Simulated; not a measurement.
Start from Ti$_{2}$O$_{3}$ (space group P2_1/m, No. 11; a = 4.992 Å, b = 2.928 Å, c = 7.561 Å, α = γ = 90.00°, β = 104.27°; a cell from a computed database, its experimental status unchecked).

The values are results of Kohn–Sham DFT with the PBEsol functional, run with PAW and 420 eV plane waves, spin-orbit coupling left out, not measurements.

For the base:

The band gap comes out as zero, the shortest interatomic distance is 1.927 Å and the gap character is absent.

Modification: full substitution Ti → Ca; the structure is relaxed again.

**Question.** Estimate the effect on the band gap, valence-band top at Γ, shortest interatomic distance and gap character.

**Answer.** The band gap changes from zero to 2.82 eV; the valence-band top at Γ (three highest levels, from the VBM) comes out as 0.00, -0.53, -0.68 eV; the shortest interatomic distance drops by 0.453 Å, from 1.927 Å (Ti–O) to 1.474 Å (O–O, a peroxide bond formed on relaxing; the shortest Ca–O distance is 2.289 Å); the gap character changes from absent to indirect, Γ → A.

Stability against distortions was not tested. As relaxed here, Ca2O3 is a hypothetical phase, not in the database extracts checked. No Hubbard U is applied, and correlation can decide whether such a compound is a metal. All final runs are without spin polarisation. Ca2O3 changed shape or symmetry markedly on relaxing and may have left the parent's structure type. A zero or small gap of Ti2O3 can be the functional's error rather than a property of the material.
